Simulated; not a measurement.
Reference: AlP (F-43m), PBEsol with spin-orbit coupling, rigid bands (plane waves, PAW); axes and stresses refer to this cell.

```
CELL_PARAMETERS angstrom
      0.00000     2.73533     2.73533
      2.73533     0.00000     2.73533
      2.73533     2.73533     0.00000
ATOMIC_POSITIONS crystal
  Al 0.00000 0.00000 0.00000
  P  0.75000 0.75000 0.75000
```

The Seebeck coefficient, n-type 1e19 cm⁻³ is -263 μV/K and the electron conductivity mass comes out as 0.33 mₑ. The band gap comes out as 1.43 eV.

**Question.** Change: uniaxial stress along [111] of -2 GPa (compression positive). What happens to Seebeck coefficient, n-type 1e19 cm⁻³, electron conductivity mass, band gap?

**Answer.** Seebeck coefficient, n-type 1e19 cm⁻³ moves little, to -264 μV/K; electron conductivity mass moves little, to 0.34 mₑ; band gap drops to 1.39 eV.

**Question.** Change: uniaxial stress along [111] of 1 GPa (compression positive). What happens to Seebeck coefficient, n-type 1e19 cm⁻³, electron conductivity mass, band gap?

**Answer.** Seebeck coefficient, n-type 1e19 cm⁻³ moves little, to -262 μV/K; electron conductivity mass moves little, to 0.33 mₑ; band gap drops to 1.39 eV.

Masses are for dilute carriers at 300 K, harmonic means over directions unless an axis is named. Seebeck coefficients are for the stated density at 300 K, with one relaxation time for all states and whether or not that doping can be reached. Stresses and pressures are the targets of the relaxation.  The structure type is held under load, also where the real crystal would transform.
